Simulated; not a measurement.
Input and output of a self-consistent single point for GaP (R3m, 2 atoms in the cell) (unnamed code).

Method of the run: PBE (plane waves, PAW; the unnamed code).

```yaml
crystal:
  lattice:
    - [0.00000, 2.73318, 2.73318]
    - [2.73318, 0.00000, 2.73318]
    - [2.73318, 2.73318, 0.00000]
  atoms:
    - { symbol: Ga, position: [0.00528, 0.00528, 0.00528] }
    - { symbol: P, position: [0.25000, 0.25000, 0.25000] }
```

Reference input (self-consistent single point, DFT, PBE, plane waves, default PAW files): basis.ecutwfc = 420 eV; kpoints.mp_grid.grid = 8 8 8; hamiltonian.xc = pbe; hamiltonian.pseudopotentials = {kind: paw} (the program's default PAW files); scf.occupations.method = fermi_dirac; scf.occupations.width = 0.02 eV. This run's input differs from it in these lines:

Unnamed-code input:
```diff
@@ -11,3 +11,3 @@
 kpoints:
-  mp_grid: { grid: [8, 8, 8] }
+  mp_grid: { grid: [6, 6, 6] }
 hamiltonian:
```

Log, with long lists cut:

```
SCF iter   1: F=—  HF=-4539.526760 eV  |F-HF|=—  |Δ(HF+E_count)|=         —  Δρ=1.39e-3  dr2=8.67e-4  ethr=1.77e-3  ⟨swp⟩=6.3  Hψ=2787  notcnv=0
all-band conjugate gradients solve this SCF's bands
preconditioner: auto → none
SCF iter   2: F=—  HF=-4539.525984 eV  |F-HF|=—  |Δ(HF+E_count)|=   7.76e-4  Δρ=1.17e-3  dr2=3.74e-4  ethr=4.82e-6  ⟨swp⟩=2.5  Hψ=1107  notcnv=0
SCF iter   3: F=—  HF=-4539.525813 eV  |F-HF|=—  |Δ(HF+E_count)|=   1.71e-4  Δρ=4.25e-4  dr2=5.46e-5  ethr=2.08e-6  ⟨swp⟩=2.1  Hψ=771  notcnv=0
SCF iter   4: F=—  HF=-4539.525852 eV  |F-HF|=—  |Δ(HF+E_count)|=   3.94e-5  Δρ=1.55e-4  dr2=5.47e-6  ethr=3.04e-7  ⟨swp⟩=2.0  Hψ=719  notcnv=0
SCF iter   5: F=—  HF=-4539.525850 eV  |F-HF|=—  |Δ(HF+E_count)|=   1.64e-6  Δρ=3.43e-5  dr2=6.22e-7  ethr=3.04e-8  ⟨swp⟩=2.0  Hψ=697  notcnv=0
SCF iter   6: F=-4539.525851 eV  HF=-4539.525851 eV  |F-HF|=5.69e-8  |Δ(HF+E_count)|=   4.22e-7  Δρ=2.12e-5  dr2=9.48e-8  ethr=5.56e-10  ⟨swp⟩=4.8  Hψ=2247  notcnv=0
SCF 1 converged in 6 iterations: F = -4539.525851 eV  dr2 = 9.48e-8
Free energy (F): -4539.525851 eV
Internal energy: -4539.525851 eV  (E = F + TS)
E sigma→0 (E₀):  -4539.525851 eV
Fermi energy:    7.823823 eV
--- Forces (eV/Å), atoms counted from 1 ---
  atom   1  Ga    -0.31148886    -0.31148886    -0.31148886
  atom   2  P      0.31149003     0.31149003     0.31149003
--- Stress (GPa, compression-positive) ---
        1.867957       0.925513       0.925513
        0.925513       1.867957       0.925513
        0.925513       0.925513       1.867957
  P = ⅓ Tr σ = 1.8680 GPa (18.680 kbar)
  The stress holds the Pulay correction. Without it, at fixed plane waves, as pw.x and ABINIT print it: P = 1.8280 GPa
```

The run converged in 6 iterations. Against the reference run the free energy goes up by 6.8 meV/atom, the pressure moves little (1.84 to 1.87 GPa), the largest force hardly changes (0.538 to 0.540 eV/Å) and the gap on the mesh hardly changes (1.527 to 1.524 eV).

The starting cell has typed, rounded lattice constants, without a prior relaxation at this level. Its lattice was rescaled by up to half a per cent. One atom was moved a little off its site on purpose. The unnamed code's pressure includes its estimate of the finite-basis (Pulay) stress.
